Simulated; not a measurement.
Levels about the gap of amorphous Ta16O37N2 (55 atoms in a cell of 777 Å³, 7.52 g/cm³; zone centre alone, so wide bands show as single levels with stretches between that a denser mesh fills), at the geometry that PBE relaxed, where it gives -0.4 GPa on a denser mesh. The participation number counts the atoms over which a state spreads; weights are charges in smoothed Voronoi cells. The levels come from a single point, so bond lengths are those of that geometry. Method of the levels: PBE, scalar-relativistic without spin-orbit coupling. Sampling: the zone centre alone; Fermi-Dirac width 0.02 eV; no spin polarisation. At PBE the highest filled level is the most localised (a band-tail or defect state), and the lowest empty level lies 2.62 eV above it at the zone centre.

It comes from a melt-quench run on a machine-learned potential (CHGNet), relaxed afterwards by DFT. O and N atoms were pushed apart under 1.9 Å during the dynamics, to hinder bonds among them. The hot cell started wider than the set density and was brought back towards it in steps. It is the lowest in DFT energy of 2 quenches. It is a model cell: composition and starting density were chosen by hand, and all elements were melted together. No dispersion term was used. Its density ended at the set value, 7.52 g/cm³. Cooling (nominally 300 K/ps over its main leg) ran many orders faster than in experiment, which tends to leave more defects and strain. Values belong to this one cell and scatter from quench to quench. The volume was held where the preparation left it, at a PBE pressure of -0.4 GPa (tension). Stress components on the final sampling reach 2.1 GPa.

```tsv
E - E(highest filled), eV	filling	participation number	largest on	weight O	weight Ta	weight N
-0.71	filled	19.2	O, 2 neighbours	0.93	0.05	0.01
-0.57	filled	12.6	N, 3 neighbours	0.75	0.07	0.18
-0.55	filled	13.6	O, 2 neighbours	0.90	0.05	0.04
-0.50	filled	16.1	N, 3 neighbours	0.71	0.08	0.22
-0.45	filled	15.5	N, 3 neighbours	0.74	0.07	0.19
-0.31	filled	9.9	O, 2 neighbours	0.92	0.05	0.03
0.00	filled	5.4	N, 3 neighbours	0.51	0.09	0.40
2.62	empty	10.2	Ta, 6 neighbours	0.32	0.67	0.01
2.94	empty	14.6	Ta, 6 neighbours	0.31	0.67	0.02
2.99	empty	19.3	Ta, 6 neighbours	0.32	0.66	0.02
3.12	empty	13.7	Ta, 6 neighbours	0.29	0.68	0.03
3.16	empty	17.8	Ta, 6 neighbours	0.30	0.67	0.03
3.20	empty	23.0	Ta, 6 neighbours	0.33	0.66	0.02
3.27	empty	21.6	Ta, 6 neighbours	0.33	0.65	0.02
```

Most localised among these is the filled level at +0.00 eV, on a N atom, which has 3 neighbours (Ta 1.94 Å, Ta 1.98 Å, Ta 2.24 Å).
